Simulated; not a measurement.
# RbCdF3 (Pm-3m): band-edge transport data

```
CELL_PARAMETERS angstrom
      4.41095     0.00000     0.00000
      0.00000     4.41095     0.00000
      0.00000     0.00000     4.41095
ATOMIC_POSITIONS crystal
  Rb 0.00000 0.00000 0.00000
  Cd 0.50000 0.50000 0.50000
  F  0.00000 0.50000 0.50000
  F  0.50000 0.00000 0.50000
  F  0.50000 0.50000 0.00000
```

Calculation: PBEsol, rigid bands (plane waves, PAW, scalar-relativistic). Geometry: cell and atoms relaxed with PBEsol.

* **band gap**: 3.05 eV
* **electron conductivity mass (300 K, dilute)**: 0.43 mₑ
* **hole conductivity mass (300 K, dilute)**: 1.04 mₑ
* **effective density of states N_c (300 K)**: 7.2e18 cm⁻³
* **effective density of states N_v (300 K)**: 4.4e20 cm⁻³
* **density-of-states mass, electrons**: 0.43 mₑ
* **density-of-states mass, holes**: 6.8 mₑ
* **Seebeck coefficient, n-type 1e19 cm⁻³, 300 K**: -195 μV/K
* **best n-type power factor at 300 K for τ = 10 fs (best axis; densities from 1e16 to 1e21 cm⁻³ tried, whether or not they can be reached)**: 2.7 μW/(cm·K²) at 3e19 cm⁻³
* **Seebeck coefficient, p-type 1e19 cm⁻³, 300 K**: 497 μV/K
* **best p-type power factor at 300 K for τ = 10 fs (best axis; densities from 1e16 to 1e21 cm⁻³ tried, whether or not they can be reached)**: 34 μW/(cm·K²) at 3e20 cm⁻³

Rigid bands; masses and Seebeck coefficients take one relaxation time τ for all states and one kind of carrier; polarons and phonon drag are left out. Spin-orbit coupling is left out; where it splits the top of the valence band, N_v and the p-type Seebeck coefficient come out somewhat high without it.

Computed structure, not matched to a measured one here, so possibly hypothetical: RbCdF3 (Pm-3m).
